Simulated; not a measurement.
The reference is Ag in the fcc (Cu type) structure (space group Fm-3m, No. 225; a = 4.105 Å).

The other end (x = 1) is Cd in the fcc (Cu type) structure (space group Fm-3m, No. 225; a model cell, its experimental status unchecked): 21.71 Å³/atom, gap zero; this end may not be an ambient phase.

Method: r2SCAN/PAW, without spin-orbit coupling.

Base values:

| Quantity | Value |
|---|---|
| Band gap | zero |
| Shortest interatomic distance | 2.903 Å |

Modification: Cd replaces 33.3 % of the Ag, ordered in a cell of 3 atoms (starting symmetry P-3m1) and fully relaxed.

Starting cell:

```xyz
3
Lattice="-2.1093 0.0000 -2.1093 2.1093 -2.1093 0.0000 -4.2185 -4.2185 4.2185" Properties=species:S:1:pos:R:3 pbc="T T T"
Ag     0.0000     0.0000     0.0000
Ag    -2.1093    -4.2185     2.1093
Cd    -2.1093    -2.1093     0.0000
```

**Question.** Predict the new deviation of the volume from the linear, band gap, mixing energy and shortest interatomic distance.

**Answer.** The deviation of the volume from the linear (Vegard-type) interpolation amounts to -2.4 %; the band gap remains zero; the mixing energy amounts to -0.03 eV/atom (to 0.01 eV only: unlike meshes or grids) (against an end that may be hypothetical); the shortest interatomic distance decreases by 0.015 Å (2.903 Å → 2.888 Å).

Each cell is one ordered arrangement of few atoms, which overstates ordering effects compared with a random alloy. Stability against distortions was not tested. This is not the structure that Cd has at room temperature and ambient pressure.
